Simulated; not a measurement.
The parent structure is SnSe$_{2}$ in the CdI2 type structure (space group P-3m1, No. 164; a = 3.7936 Å, c = 5.7438 Å; layered, stacked along the Cartesian z axis). Axes: x lies along a and z along c of the hexagonal cell.

Computed with PBEsol-D3(BJ) (plane waves to 420 eV, PAW, spin-orbit coupling left out).

Before the change:

| Property | Value |
|---|---|
| Pressure | 0.0 GPa |
| Shortest interatomic distance | 2.704 Å |

Now apply this change: biaxial strain +3.00 %, plane normal [001], relaxed out of plane (Cartesian); in-plane vectors clamped, the third vector and the atoms free.

Estimate the effect on the pressure.

The pressure (mean of the normal stresses, compression positive) goes from zero to -1.5 GPa.

Predict the new shortest interatomic distance.

The shortest interatomic distance grows by 0.033 Å (2.704 Å → 2.737 Å).

The mesh was chosen for an insulator and is coarse for the gapless case. Stability against distortions was not tested. All final runs are without spin polarisation. Gaps under 0.05 eV, about the width of the smearing, are given as zero.

The program is a first-principles code.
